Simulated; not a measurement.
Start of a relaxation of ZrS2 on CaF2-ML (ZrS2 octahedral (1T); facing S atop F, held by symmetry; CaF2-ML a predicted or substrate-bound sheet, here free; layers strained to one cell):

```
CELL_PARAMETERS angstrom
      3.59184     0.00000     0.00000
     -1.79592     3.11062     0.00000
      0.00000     0.00000    25.90000
ATOMIC_POSITIONS crystal
  F  0.66667 0.33333 0.34749
  Ca 0.00000 0.00000 0.38417
  F  0.33333 0.66667 0.42085
  S  0.33333 0.66667 0.54054
  Zr 0.66667 0.33333 0.59653
  S  0.00000 0.00000 0.65251
```

All values below come from PBE+D3(BJ) (plane waves to 420 eV, PAW). Spin–orbit coupling is left out. Its k-point mesh 9×9×1, Fermi–Dirac width 0.01 eV. A dipole correction is on.

Held fixed: the whole cell; free forces relaxed under 0.012 eV/Å.

Question: What does it relax into, and how much energy is released?

Answer: The energy falls by 0.015 eV, and the end has space group P3m1, which the start had and the run cannot lower; the largest move of an atom within the cell is 0.090 Å (S6).

```
CELL_PARAMETERS angstrom
      3.59184     0.00000     0.00000
     -1.79592     3.11062     0.00000
      0.00000     0.00000    25.90000
ATOMIC_POSITIONS crystal
  F  0.66667 0.33333 0.34499
  Ca 0.00000 0.00000 0.38219
  F  0.33333 0.66667 0.41889
  S  0.33333 0.66667 0.54142
  Zr 0.66667 0.33333 0.59863
  S  0.00000 0.00000 0.65597
```
